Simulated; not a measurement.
Consider this model of amorphous Nb$_{20}$O$_{50}$.

```xyz
70
Lattice="10.0140 0.3025 0.0944 0.3025 10.2125 -0.0374 0.0944 -0.0374 9.7473" Properties=species:S:1:pos:R:3 pbc="T T T"
Nb     1.7275     4.1847     4.7998
Nb     7.4580     0.9465     8.7202
Nb     6.9047     7.7486     3.8783
Nb     8.2412     4.4088     8.6824
Nb     3.6771     7.3767     4.2890
Nb     4.0493     3.0671     1.9248
Nb    10.0683     8.7273     8.2400
Nb     2.1122    10.2508     2.4181
Nb     3.9114     8.4061     9.3104
Nb     9.7266     1.9786     6.6867
Nb     0.6101     7.8627     4.4259
Nb     5.5959     6.3580     1.0533
Nb     3.0150     0.1153     6.0473
Nb     8.8965     6.9952     0.7418
Nb     6.2669     1.9174     4.7379
Nb     8.5001     0.5396     2.4621
Nb     6.3029     9.0783     6.8588
Nb     5.8235     5.4285     6.3745
Nb     3.2206     3.4097     8.1219
Nb     1.0694     4.5664     1.3491
O      2.2008     4.2363     6.6694
O      4.2317     9.1896     7.5086
O      9.7168     3.3278     7.9801
O      7.2129     2.9303     8.9490
O      3.2480     1.7718     7.2947
O      2.6914     1.7123     2.0714
O      3.8899     6.5847     0.0704
O      5.7883     0.5627     8.1345
O      7.6411     9.4451     2.9512
O      1.7461     6.1711     4.4903
O      1.2185     0.4333     6.4487
O      3.1606     3.4264     4.1384
O      4.2196     2.8359     0.1202
O      0.2698     0.7027     1.5862
O      2.7547     8.4266     5.5944
O      2.2988     8.2076     3.0740
O      2.9086     4.6188     1.8386
O      9.2791     8.7878     0.5785
O     10.1633     8.4343     6.3443
O      5.0688     7.2943     2.7834
O      9.4415     6.8866     8.6031
O      7.3778     7.0134     1.9880
O      5.2145     8.4098     4.8978
O      3.0383     9.4861     0.9353
O      7.9053     1.5836     6.4137
O      0.6249     3.9652     3.0167
O      5.1801     0.6230     5.6648
O      7.6376     5.0055     7.0286
O      4.2910     5.8311     5.2028
O      9.4049     0.5450     8.3383
O      2.7633     0.3931     4.2307
O      0.3740     2.7619     5.2574
O      5.3535     2.1259     3.1089
O      9.1219     7.4323     3.8937
O      5.9353     7.1760     7.1682
O      6.8736     6.1438     4.7214
O      4.7445     4.5662     7.6923
O      5.5181     8.4981     0.1589
O      9.2463     4.8086     0.5595
O      0.3387     9.6352     3.6081
O      5.9802     3.5334     5.4423
O      7.1628     5.9274     9.5653
O      7.9760     1.8318     3.6821
O      7.8588     9.1520     8.0171
O      5.4575     4.6956     1.7356
O      1.8632     3.7232     9.3871
O      7.4934     0.8837     0.8414
O      7.5044     8.8688     5.4544
O      1.7995     8.2997     8.5813
O      0.6365     6.3979     1.4352
```

Calculation: PBE, scalar-relativistic without spin-orbit coupling (plane waves to 420 eV, PAW).

It comes from a melt-quench run on a machine-learned potential (CHGNet), relaxed afterwards by DFT. O atoms were pushed apart under 1.9 Å during the dynamics, to hinder bonds among them. The hot cell started wider than the set density and was brought back towards it in steps. It is the lowest in DFT energy of 2 quenches. It is a model cell: composition and starting density were chosen by hand, and all elements were melted together. No dispersion term was used. Its density started from a set value of 4.55 and ended at 4.43 g/cm³. Cooling (nominally 420 K/ps over its main leg) ran many orders faster than in experiment, which tends to leave more defects and strain. Values belong to this one cell and scatter from quench to quench. Volume and shape were free in the relaxation. On a 2×2×2 Γ-centred mesh force components of up to 0.13 eV/Å stay, since the relaxation ran on the zone centre alone.

Cut-offs for bonds: Nb-Nb 3.12 Å, Nb-O 2.58 Å, O-O 1.58 Å. Two cations that share two anions don't count as bonded, nor two that share one unless they lie closer than Nb-Nb 3.04 Å.

Give the coordination numbers, mean bond lengths and angles.


```
Property                                                          Result
---------------------------------  -------------------------------------
Mean coordination of Nb by anions   5.70 (8 with 5, 10 with 6, 2 with 7)
Mean coordination of O                       2.28 (36 with 2, 14 with 3)
Mean Nb-O bond                     2.013 Å (spread 0.158 Å, 114 counted)
Bond angle at Nb                               mean 104.1°, spread 28.3°
Bond angle at O                                mean 126.2°, spread 22.7°
```

List the pairs of like atoms that count as bonded by the rules above.

There are none by these rules.
